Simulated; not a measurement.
Defect: interstitial O in tetragonal SrTiO3, charge state -2. These are PBE, PAW (plane waves to 420 eV) values and carry that method's errors.

Settings: 80 host sites, the relaxed PBE lattice, one k-point at (0.250, 0.250, 0.250), smearing 0.01 eV, spin-restricted, no image-charge correction. Energies are static. The charge state is imposed; whether it is stable for some Fermi level was not computed. Sites that were not tried may lie lower.

Barriers: single points on a 2×2×2 k-point mesh shifted by half a step at the bands' geometries.

The step: a concerted move, in which O travels most; the atom moves 1.23 Å along (-0.10, -0.12, -0.11) of the unit cell; the moving atom starts with neighbours O at 2.18, O at 2.40, O at 2.41; Sr at 2.33, Sr at 2.36; Ti at 1.96, Ti at 1.97 Å and ends with O at 2.21, O at 2.40, O at 2.45; 2 Sr at 2.33; Ti at 1.90, Ti at 2.05 Å.

Question: Give the migration barrier of this step at the level PBE, PAW.

Answer: 0.67 eV forward and 0.60 eV backward. At the saddle the moving atom has neighbours 2 O at 2.34; Sr at 2.30, Sr at 2.32; Ti at 1.81 Å. The check of the saddle point's order was inconclusive.
